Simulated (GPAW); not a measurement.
**Worked example: self-consistent single point of GaP (R3m, 2 atoms in the cell) in GPAW**

Level of theory: PBE, GPAW PAW datasets PBE (gpaw-data 1.0.1) (plane waves; GPAW 25.7.0).

This input was run:

```python
from ase import Atoms
from ase.units import GPa
from gpaw import GPAW, PW, FermiDirac

atoms = Atoms(['Ga', 'P'],
              cell=[[0.000000, 2.733175, 2.733175],
                    [2.733175, 0.000000, 2.733175],
                    [2.733175, 2.733175, 0.000000]],
              positions=[[0.028868, 0.028868, 0.028868],
                         [1.366588, 1.366588, 1.366588]],
              pbc=True)

calc = GPAW(mode=PW(600),
            xc='PBE',
            kpts=(7, 7, 7),
            occupations=FermiDirac(0.02),
            nbands=-4,
            convergence={'density': 1e-05, 'energy': 1e-05, 'bands': -2},
            symmetry={'symmorphic': False, 'tolerance': 0.0005},
            maxiter=150)

atoms.calc = calc

energy = atoms.get_potential_energy()
print('Energy (eV):', round(energy, 6))
forces = atoms.get_forces()
print('Forces (eV/Ang):')
print(forces.round(5))
stress = atoms.get_stress()
print('Stress (GPa, Voigt):', (stress / GPa).round(4))
```

Output, abridged:

```
Input parameters:
  convergence: {bands: -2,
                density: 1e-05,
                energy: 1e-05}
  kpts: [7 7 7]
  maxiter: 150
  mode: {ecut: 600.0,
         name: pw}
  nbands: -4
  occupations: {fixmagmom: False,
                name: fermi-dirac,
                width: 0.02}
  symmetry: {symmorphic: False,
             tolerance: 0.0005}
  xc: PBE

species:
  Ga:
    name: Gallium
    Z: 31.0
    valence: 3
    core: 28
    charge: 0.0
    file: Ga.PBE.gz

    # Using partial waves for Ga as LCAO basis

  P:
    name: Phosphorus
    Z: 15.0
    valence: 5
    core: 10
    charge: 0.0
    file: P.PBE.gz

    # Using partial waves for P as LCAO basis

Reference energy: -62187.585188  # eV

Spin-paired calculation

Convergence criteria:
 Maximum [total energy] change in last 3 cyles: 1e-05 eV / valence electron
 Maximum integral of absolute [dens]ity change: 1e-05 electrons / valence electron
 Maximum integral of absolute [eigenst]ate change: 4e-08 eV^2 / valence electron
 Maximum number of scf [iter]ations: 150

Symmetries present (total): 6
Symmetries with fractional translations: 0
343 k-points: 7 x 7 x 7 Monkhorst-Pack grid
44 k-points in the irreducible part of the Brillouin zone
       k-points in crystal coordinates                weights
   0:     0.00000000    0.00000000    0.00000000          1/343
   1:     0.14285714    0.00000000   -0.14285714          6/343
   2:     0.14285714    0.00000000    0.00000000          6/343
   [... 7 lines left out ...]
          ...
  43:     0.42857143    0.42857143    0.42857143          2/343

Wave functions: Plane wave expansion
  Cutoff energy: 600.000 eV
  Number of coefficients (min, max): 1350, 1374
  Pulay-stress correction: 0.000000 eV/Ang^3 (de/decut=0.000000)

Occupation numbers: Fermi-Dirac:
  width: 0.0200  # eV

Eigensolver

Densities:
  Coarse grid: 24*24*24 grid
  Fine grid: 48*48*48 grid
  Total Charge: 0.000000

Density mixing:
  Method: separate
  Backend: pulay
  Linear mixing parameter: 0.05
  old densities: 5
  Damping of long wavelength oscillations: 50

Hamiltonian:
  XC and Coulomb potentials evaluated on a 48*48*48 grid
  External potential:
    NoExternalPotential

XC parameters: PBE with 2 nearest neighbor stencil

Number of atoms: 2
Number of atomic orbitals: 8
Number of bands in calculation: 8
Number of valence electrons: 8
Bands to converge: 6

Density initialized from atomic densities
  8 bands from LCAO basis set

Atomic positions and initial magnetic moments

Positions:
   0 Ga     0.028868    0.028868    0.028868    ( 0.0000,  0.0000,  0.0000)
   1 P      1.366588    1.366588    1.366588    ( 0.0000,  0.0000,  0.0000)

Unit cell:
           periodic     x           y           z      points  spacing
  1. axis:    yes    0.000000    2.733175    2.733175    24     0.1315
  2. axis:    yes    2.733175    0.000000    2.733175    24     0.1315
  3. axis:    yes    2.733175    2.733175    0.000000    24     0.1315

  Lengths:   3.865293   3.865293   3.865293
  Angles:   60.000000  60.000000  60.000000

Effective grid spacing dv^(1/3) = 0.1435

     iter     time        total  log10-change:
                         energy   eigst   dens
iter:   1 --:--:--    -9.203591   +0.63
iter:   2 --:--:--    -9.177192   -0.80  -0.81
iter:   3 --:--:--    -9.057150   -1.15  -0.83
iter:   4 --:--:--    -9.027504   -2.39  -1.30
iter:   5 --:--:--    -9.039545   -2.04  -1.26
iter:   6 --:--:--    -9.029103   -2.63  -1.60
iter:   7 --:--:--    -9.028889   -4.33  -2.21
iter:   8 --:--:--    -9.028560   -3.99  -2.16
iter:   9 --:--:--    -9.028548   -5.25  -3.01
iter:  10 --:--:--    -9.028548c  -6.72  -3.40
iter:  11 --:--:--    -9.028551c  -6.32  -3.41
iter:  12 --:--:--    -9.028551c  -7.26  -4.14
iter:  13 --:--:--    -9.028551c  -8.51c -4.42
iter:  14 --:--:--    -9.028551c  -8.86c -4.45
iter:  15 --:--:--    -9.028551c  -8.61c -4.53
iter:  16 --:--:--    -9.028551c  -9.71c -4.66
iter:  17 --:--:--    -9.028551c -10.16c -4.68
iter:  18 --:--:--    -9.028551c  -8.79c -4.69
iter:  19 --:--:--    -9.028551c  -9.94c -4.99
iter:  20 --:--:--    -9.028551c -11.07c -5.01c

Converged after 20 iterations.

Dipole moment: (-3.443637, -3.443637, -3.443637) |e|*Ang

Energy contributions relative to reference atoms: (reference = -62187.585188)

Kinetic:        +23.571304
Potential:      -20.724039
External:        +0.000000
XC:             -11.890347
Entropy (-ST):   -0.000000
Local:           +0.014531
SIC:             +0.000000
--------------------------
Free energy:     -9.028551
Extrapolated:    -9.028551

Showing only first 2 kpts
 Kpt  Band  Eigenvalues  Occupancy
  0     2      4.95298    2.00000
  0     3      4.95298    2.00000
  0     4      6.68475    0.00000
  0     5      8.74483    0.00000

  1     2      3.20546    2.00000
  1     3      4.43456    2.00000
  1     4      7.97293    0.00000
  1     5      9.31784    0.00000

Fermi level: 5.45469

Gap: 1.524 eV
Transition (v -> c):
  (s=0, k=0, n=3, [0.00, 0.00, 0.00]) -> (s=0, k=40, n=4, [0.43, 0.43, 0.00])
Direct/indirect transitions are different
Direct gap: 1.732 eV
Transition at: (s=0, k=0, n=3, [0.00, 0.00, 0.00])
Energy (eV): -9.028551

Forces in eV/Ang:
  0 Ga   -0.34563   -0.34563   -0.34563
  1 P     0.34554    0.34554    0.34554

Stress tensor:
    -0.023762    -0.007050    -0.007050
    -0.007050    -0.023762    -0.007050
    -0.007050    -0.007050    -0.023762
Stress (GPa, Voigt): [-3.8071 -3.8071 -3.8071 -1.1296 -1.1296 -1.1296]
```

The run converged in 20 iterations. GPAW prints stress with tension positive.

The starting cell has typed, rounded lattice constants, without a prior relaxation at this level. Its lattice was rescaled by up to half a per cent. One atom was moved a little off its site on purpose. With a pressure of about 4 GPa the cell is away from its equilibrium volume at this level.
